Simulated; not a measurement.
# (Ga,In)N: Ga₃In₅N₈

A 16-atom cell of (Ga,In)N started in the zinc blende structure, site fractions Ga 0.375, In 0.625, short-range order -0.07 in the first shell of the mixed sites (0 is random, a negative value favours unlike neighbours), space group R3m at the end, an ordered arrangement that its symmetry holds.

The mixing enthalpy is taken against the end members in the zinc blende type (which need not be the stable form of GaN and InN), relaxed in the same cell and mesh.

These are PBE (plane waves to 420 eV, PAW) values and carry that method's errors. Spin–orbit coupling is left out; PBE gaps are too small against experiment. Its k-point mesh 4×4×4, Fermi–Dirac width 0.01 eV.

The volume per atom is 14.42 Å³, the In–N bonds is 2.159 Å on average, from 2.113 to 2.214 (20) and the Ga–N bonds comes out as 2.028 Å on average, from 1.966 to 2.092 (12). The mixing enthalpy per site of the mixed sublattice comes out as 125 meV and the departure of the mean lattice parameter from Vegard's line is under 0.15 %, inside the noise of the relaxations. The PBE gap over the mesh and listed points off it is closed or nearly so.

```xyz
16
Lattice="0.0000 4.8625 4.8625 4.8736 -0.0111 4.8736 4.8625 4.8625 0.0000" Properties=species:S:1:pos:R:3 pbc="T T T"
In     0.0006    -0.0006     0.0006
Ga     2.4173     2.4452     0.0048
In     2.4309    -0.0073     2.4309
In     4.8698     2.4316     2.4309
Ga     0.0048     2.4452     2.4173
Ga     2.4173     4.8577     2.4173
In     2.4309     2.4316     4.8698
In     4.8655     4.8594     4.8655
N      1.2179     1.3497     1.2179
N      3.5128     3.6446     1.2179
N      3.6526     1.2099     3.6526
N      6.1618     3.5632     3.7309
N      1.2179     3.6446     3.5128
N      3.5875     6.1375     3.5875
N      3.7309     3.5632     6.1618
N      6.1618     5.9941     6.1618
```
